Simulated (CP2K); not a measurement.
```xyz
2
Lattice="3.2004 0.0000 0.0000 -1.6002 2.7716 0.0000 0.0000 0.0000 22.5972" Properties=species:S:1:pos:R:3 pbc="T T T"
Mg     1.6002     0.9239    12.5972
Mg     0.0000     1.8477    10.0000
```

Computed with LDA (Pade form), GPW, DZVP-MOLOPT-SR-GTH basis, GTH-PADE potentials (GTH_POTENTIALS) (CP2K).

The set-up and first iterations of a CP2K log for a (001) slab of Mg (cut from a parent of space group no. 194; 2 atoms in the cell):

```
 GLOBAL| Method name                                                        CP2K
 GLOBAL| Project name                                                         mg
 GLOBAL| Run type                                                   ENERGY_FORCE

 TOTAL NUMBERS AND MAXIMUM NUMBERS

  Total number of            - Atomic kinds:                                   1
                             - Atoms:                                          2
                             - Shell sets:                                     2
                             - Shells:                                        10
                             - Primitive Cartesian functions:                 14
                             - Cartesian basis functions:                     18
                             - Spherical basis functions:                     18

  Maximum angular momentum of- Orbital basis functions:                        1
   [... lines left out ...]
                        eps_scf:                                        1.00E-07
                        eps_diis:                                       1.00E-01
                        eps_eigval:                                     1.00E-05
                        level_shift [a.u.]:                             0.000000
                        added MOs                                         5    0
                        Mixing method:                            BROYDEN_MIXING
                                                charge density mixing in g-space
                        Smear method:                                FERMI_DIRAC
                        Electronic temperature [K]:                       1160.5
                        Electronic temperature [a.u.]:                  3.67E-03
                        Accuracy threshold:                             1.00E-10
                        No outer SCF

 Extrapolation method: initial_guess

 Number of electrons:                                                         20
 Number of occupied orbitals:                                                 10
 Number of molecular orbitals:                                                15

 Number of orbital functions:                                                 18
 Number of independent orbital functions:                                     18
 SCF WAVEFUNCTION OPTIMIZATION

  Step     Update method      Time    Convergence         Total energy    Change
     1 NoMix/Diag. 0.20E+00      -     1.06406227      -126.4842676701 -1.26E+02
     2 Broy./Diag. 0.20E+00      -     0.00188190      -126.4479977689  3.63E-02
     3 Broy./Diag. 0.20E+00      -     0.00729121      -126.3068002250  1.41E-01
     4 Broy./Diag. 0.20E+00      -     0.00114103      -126.2378265981  6.90E-02
     5 Broy./Diag. 0.20E+00      -     0.00213538      -126.2745534263 -3.67E-02
     6 Broy./Diag. 0.20E+00      -     0.00012942      -126.2814269039 -6.87E-03
```

Problem. How does the run end?

Solution. The run ended unconverged after 100 iterations. It gives no final result for the task that was set. The log goes on:

```
   [... 90 lines left out ...]
    97 Broy./Diag. 0.20E+00      -     0.00000042      -126.2753776697  3.36E-07
    98 Broy./Diag. 0.20E+00      -     0.00000294      -126.2753775451  1.25E-07
    99 Broy./Diag. 0.20E+00      -     0.00000039      -126.2753775922 -4.71E-08
   100 Broy./Diag. 0.20E+00      -     0.00000020      -126.2753779190 -3.27E-07
  Leaving inner SCF loop after reaching   100 steps.

  Total dipole moment perpendicular to
  the slab [electrons-Angstroem]:              -0.0000009184

  Overlap energy of the core charge distribution:               0.00000000000000
  Self energy of the core charge distribution:               -267.45238863652247
  Core Hamiltonian energy:                                     81.07539616758642
  Hartree energy:                                              76.75555277953033
  Exchange-correlation energy:                                -16.65122483505204
  Electronic entropic energy:                                  -0.00271339424408
  Fermi energy:                                                -0.07202306185869

  Total energy:                                              -126.27537791897400
  Total energy (extrapolated to T->0):                       -126.27402122185197

 *******************************************************************************
   [... lines left out ...]
 * /| |                                                                        *
 * / \                                                            qs_scf.F:702 *
 *******************************************************************************

 ===== Routine Calling Stack =====

            4 scf_env_do_scf
            3 qs_energies
            2 qs_forces
            1 CP2K
Abort(1) on node 0 (rank 0 in comm 0): application called MPI_Abort(MPI_COMM_WORLD, 1) - process 0
```

The starting cell has typed, rounded lattice constants, without a prior relaxation at this level. The slab is cut from that crystal, and its faces are unrelaxed. Its lattice was rescaled by up to half a per cent. Values carry the incompleteness of an atom-centred basis.

The run was DFT LDA (Pade form), GPW, DZVP-MOLOPT-SR-GTH basis, GTH-PADE potentials (GTH_POTENTIALS). Main settings of its input:

CUTOFF: 1000 Ry
REL_CUTOFF: 50 Ry
SMEAR/METHOD: FERMI_DIRAC
ELECTRONIC_TEMPERATURE: 1160.45 K
KPOINTS/SCHEME: MONKHORST-PACK 6 6 1
GAMMA_CENTERED: T
XC_FUNCTIONAL: PADE
Mg/BASIS_SET: DZVP-MOLOPT-SR-GTH-q10
Mg/POTENTIAL: GTH-PADE-q10
SURFACE_DIPOLE_CORRECTION: T
METHOD: GPW
EPS_DEFAULT: 1e-10
